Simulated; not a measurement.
Start of a relaxation of Ir-slab on TaC(111), Ta-ended-slab (a run towards one local minimum of the spacing) (layers strained to one cell):

```
CELL_PARAMETERS angstrom
      5.36355     0.00000     0.00000
     -2.68178     4.64497     0.00000
      0.00000     0.00000    35.02300
ATOMIC_POSITIONS crystal
  Ta 0.33333 0.33333 0.25697
  Ta 0.66667 0.00000 0.25697
  Ta 0.00000 0.66667 0.25697
  C  0.33333 0.00000 0.29374
  C  0.66667 0.66667 0.29374
  C  0.00000 0.33333 0.29374
  Ta 0.00000 0.00000 0.33050
  Ta 0.33333 0.66667 0.33050
  Ta 0.66667 0.33333 0.33050
  C  0.33333 0.33333 0.36726
  C  0.66667 0.00000 0.36726
  C  0.00000 0.66667 0.36726
  Ta 0.33333 0.00000 0.40402
  Ta 0.66667 0.66667 0.40402
  Ta 0.00000 0.33333 0.40402
  C  0.00000 0.00000 0.44078
  C  0.33333 0.66667 0.44078
  C  0.66667 0.33333 0.44078
  Ta 0.33333 0.33333 0.47754
  Ta 0.66667 0.00000 0.47754
  Ta 0.00000 0.66667 0.47754
  Ir 0.00000 0.00000 0.55312
  Ir 0.00000 0.50000 0.55312
  Ir 0.50000 0.00000 0.55312
  Ir 0.50000 0.50000 0.55312
  Ir 0.83333 0.66667 0.61642
  Ir 0.83333 0.16667 0.61642
  Ir 0.33333 0.66667 0.61642
  Ir 0.33333 0.16667 0.61642
  Ir 0.66667 0.83333 0.67972
  Ir 0.66667 0.33333 0.67972
  Ir 0.16667 0.83333 0.67972
  Ir 0.16667 0.33333 0.67972
  Ir 0.00000 0.00000 0.74302
  Ir 0.00000 0.50000 0.74302
  Ir 0.50000 0.00000 0.74302
  Ir 0.50000 0.50000 0.74302
```

Method: PBE+D3(BJ) (plane waves to 420 eV, PAW). Scalar-relativistic, without spin–orbit coupling; the runs are not spin-polarised. Its k-point mesh 7×7×1, Fermi–Dirac width 0.05 eV. A dipole correction is on.

Held fixed: the whole cell; x and y of atoms 30, 31, 32, 33, 34, 35, 36, 37 are held; free forces relaxed under 0.02 eV/Å.

### Question
What does it relax into, and how much energy is released?

### Answer
The energy falls by 1.775 eV, and the end has space group P3, which the start had and the run cannot lower; the largest move of an atom within the cell is 0.292 Å (Ir22).

```
CELL_PARAMETERS angstrom
      5.36355     0.00000     0.00000
     -2.68178     4.64497     0.00000
      0.00000     0.00000    35.02300
ATOMIC_POSITIONS crystal
  Ta 0.33329 0.33315 0.26244
  Ta 0.66685 0.00014 0.26244
  Ta 0.99986 0.66671 0.26244
  C  0.33327 0.99995 0.29590
  C  0.66668 0.66673 0.29590
  C  0.00005 0.33332 0.29590
  Ta 0.00000 0.00000 0.33334
  Ta 0.33333 0.66667 0.33320
  Ta 0.66667 0.33333 0.33330
  C  0.33295 0.33303 0.37114
  C  0.66697 0.99992 0.37114
  C  0.00008 0.66705 0.37114
  Ta 0.33428 0.99984 0.40912
  Ta 0.66556 0.66572 0.40912
  Ta 0.00016 0.33444 0.40912
  C  0.00000 0.00000 0.44415
  C  0.33333 0.66667 0.44686
  C  0.66667 0.33333 0.44683
  Ta 0.32337 0.32326 0.48087
  Ta 0.67674 0.00011 0.48087
  Ta 0.99989 0.67663 0.48087
  Ir 0.00000 0.00000 0.54477
  Ir 0.00096 0.48769 0.54743
  Ir 0.48673 0.99904 0.54743
  Ir 0.51231 0.51327 0.54743
  Ir 0.83927 0.66718 0.61178
  Ir 0.82791 0.16073 0.61178
  Ir 0.33333 0.66667 0.61163
  Ir 0.33282 0.17209 0.61178
  Ir 0.66667 0.83333 0.67509
  Ir 0.66667 0.33333 0.67475
  Ir 0.16667 0.83333 0.67509
  Ir 0.16667 0.33333 0.67509
  Ir 0.00000 0.00000 0.73814
  Ir 0.00000 0.50000 0.73776
  Ir 0.50000 0.00000 0.73776
  Ir 0.50000 0.50000 0.73776
```
